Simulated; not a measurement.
# ZnGeP2: carrier doping

Consider ZnGeP$_{2}$ in the chalcopyrite structure (space group I-42d, No. 122).

```
ZnGeP2
1.0
   -2.74995     2.74995     5.42220
    2.74995    -2.74995     5.42220
    2.74995     2.74995    -5.42220
Zn Ge P
2 2 4
Direct
  0.75000   0.25000   0.50000
  0.00000   0.00000   0.00000
  0.25000   0.75000   0.50000
  0.50000   0.50000   0.00000
  0.12838   0.12500   0.50338
  0.62162   0.62500   0.49662
  0.37500   0.87162   0.99662
  0.87500   0.37838   0.00338
```

Carriers are added at fixed cell with a uniform background; the Fermi–Dirac width is that of 300 K.

Computed with an electronic-structure code, PBE, PAW, cutoff 420 eV, without spin-orbit coupling.

Notes on the quantities. Fermi level from band edge: Fermi level relative to the doped band's edge (positive inside the band; to 0.05 eV).

| case | Fermi level from band edge | gap between the host's bands | largest internal atomic displacement |
|---|---|---|---|
| undoped | – | 1.14 eV | – |
| electrons 3.0×10^21 cm⁻³ | +0.40 eV | 1.07 eV | 0.017 Å |
| electrons 7.0×10^21 cm⁻³ | +0.55 eV | 0.97 eV | 0.042 Å |
| electrons 1.0×10^22 cm⁻³ | +0.65 eV | 0.88 eV | 0.063 Å |
| holes 3.0×10^21 cm⁻³ | +0.50 eV | 1.16 eV | – |
| holes 7.0×10^21 cm⁻³ | +0.70 eV | 1.18 eV | 0.015 Å |
| holes 1.0×10^22 cm⁻³ | +0.80 eV | 1.21 eV | 0.014 Å |

Carriers are added with a uniform compensating background; total energy and stress of such cells depend on the potential's zero and are not compared; many-body gap narrowing is missing at this level. Stability against distortions was not tested.
